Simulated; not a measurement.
# TiSi, pressure series

Base system: TiSi (space group Pnma, No. 62; a = 6.535 Å, b = 3.647 Å, c = 5.009 Å; a cell from a computed database, its experimental status unchecked).

Cell and atoms are relaxed at each pressure.

Computed with PBE (PAW; 420 eV plane waves; without spin-orbit coupling), earlier PAW set.

Notes on the quantities. enthalpy: H = E + PV relative to the base's energy.

```csv
case,enthalpy,density,shortest interatomic distance
base,–,4.23 g/cm³,2.407 Å
pressure −2 GPa,-0.19 eV/atom,4.17 g/cm³,2.417 Å
pressure −1 GPa,-0.09 eV/atom,4.20 g/cm³,2.412 Å
pressure 0.3 GPa,+0.03 eV/atom,4.23 g/cm³,2.406 Å
pressure 0.7 GPa,+0.07 eV/atom,4.25 g/cm³,2.404 Å
pressure 1.5 GPa,+0.14 eV/atom,4.27 g/cm³,2.401 Å
pressure 3 GPa,+0.28 eV/atom,4.31 g/cm³,2.394 Å
pressure 5 GPa,+0.46 eV/atom,4.36 g/cm³,2.385 Å
pressure 7.5 GPa,+0.68 eV/atom,4.43 g/cm³,2.375 Å
pressure 10 GPa,+0.90 eV/atom,4.49 g/cm³,2.365 Å
```

Load acts through the strain it causes; cell and atoms are relaxed under it. Stability against distortions was not tested. Competing high-pressure phases were not computed. The final runs are not spin-polarised.
